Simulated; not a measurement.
What biaxial strain +1.00 %, plane normal [001], relaxed out of plane does to HgSe

Consider HgSe in the zinc blende structure (space group F-43m, No. 216; a = 6.0630 Å). Axes: x, y, z lie along the cube axes.

It is then changed as follows: biaxial strain +1.00 %, plane normal [001], relaxed out of plane (Cartesian); in-plane vectors clamped, the third vector and the atoms free.

All numbers come from LDA (plane waves to 420 eV, PAW, spin-orbit coupling left out). Γ-centred 9×9×9 mesh, Fermi–Dirac width 0.05 eV.

The volume per atom grows by 0.12 Å³ to 27.98 Å³ and the space group goes from F-43m (No. 216) to I-4m2 (No. 119). The shortest interatomic distance rises by 0.008 bohr (4.961 bohr → 4.969 bohr) and the energy rises by 0.7 meV/atom. The pressure (mean of the normal stresses, compression positive) goes from zero to -0.3 GPa and the band gap stays zero. The out-of-plane strain comes out as -1.55 % (rough). The mean in-plane stress (compression positive) comes out as -0.4 GPa (rough).

Final structure (turned so that z lies along the plane normal):

```
CELL_PARAMETERS angstrom
      4.33003     0.00000     0.00000
      0.00000     4.33003     0.00000
      2.16502    -2.16502     2.98440
ATOMIC_POSITIONS crystal
  Hg 0.00000 0.00000 0.00000
  Se 0.75000 0.75000 0.50000
```

Without a gap, meshes like the base's 9×9×9 leave anisotropic stresses uncertain by several tenths of a GPa, and small strain energies with them. With Hg present, leaving out spin-orbit coupling can change the band edges. Whether these cells are dynamically stable was not tested. The final runs are not spin-polarised. Gaps under 0.05 eV, about the width of the smearing, are given as zero. The zero or small gap of HgSe can change with the level of theory.

The program is a quantum-chemistry and plane-wave code.
